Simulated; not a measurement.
Where the default PAW files enter, the runs use the earlier of the program's two default sets.

Consider the following.

```
CELL_PARAMETERS angstrom
      2.50330     0.00000     0.00000
      0.00000     4.16897     0.00000
      1.25165     0.00000     2.16792
ATOMIC_POSITIONS crystal
  C  0.33333 0.93719 0.33333
  C  0.66667 0.06281 0.66667
  C  0.66667 0.43719 0.66667
  C  0.33333 0.56281 0.33333
```

Space group of this cell: P6_3/mmc. The cell is taken as given.

Computed with r2SCAN (plane waves, PAW).

The current runs along the normal of the first two printed vectors; no spin-orbit coupling. Scaled by the factor s: both lengths across the current (ions clamped). Meshes 14×8×14 and 12×8 across the current in all rows.

```
s     mean pressure (GPa)  slowest mid-gap decay constant κ (1/Å)
----  -------------------  --------------------------------------
0.98                 19.8                                       ?
1.00                 -0.1                                   0.312
1.02                -16.5                                   0.321
```

### Question
Take the slope of the slowest mid-gap decay constant κ against ln s from the two given rows, extrapolate to s = 0.98, and say what the run there gives.

### Answer
Slope = (0.321 − 0.312) / ln 1.02 = 0.454 1/Å. The line gives 0.312 + (0.454) × ln 0.98 = 0.303 1/Å. The run gives 0.307 1/Å, a few thousandths of 1/Å over the line, so κ falls less under compression than the line predicts.
